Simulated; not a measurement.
Structures of equal composition on the (111) surface of silicon (Si plane on top): (√3x√3)R30° Pb adatom at H3; (√3x√3)R30° Pb adatom at T4. The slabs share one bottom face, and each structure is named by its start. These are constructed structures in small cells; real faces may alloy, dewet or reconstruct in larger ones, and not all known structures of the face are among them. Slabs of about 13 Å, Fermi-Dirac smearing of 0.025 eV. Bottom of the slabs: H caps. Relaxed from the named starts with such symmetry as they have, on meshes of like density; energies extrapolated to zero smearing; spin only where a row says so; no spin-orbit coupling, no U. Brackets mark spin-polarised runs, whose order is one that fits the cell; their moments are per √3x√3 cell, not per 1x1 cell. Where a second, spin-polarised start was run, the lower counts.

Level of theory: r2SCAN, at the PBE geometry (plane waves to 500 eV, PAW).

Task: Put the candidates in order of energy per 1x1 cell, lowest first, for r2SCAN, at the PBE geometry.

Result: (√3x√3)R30° Pb adatom at T4 (0.000 eV [spin, 0.4 μB a cell], no gap on the mesh), (√3x√3)R30° Pb adatom at H3 (0.119 eV [spin, 0.4 μB a cell], no gap on the mesh)
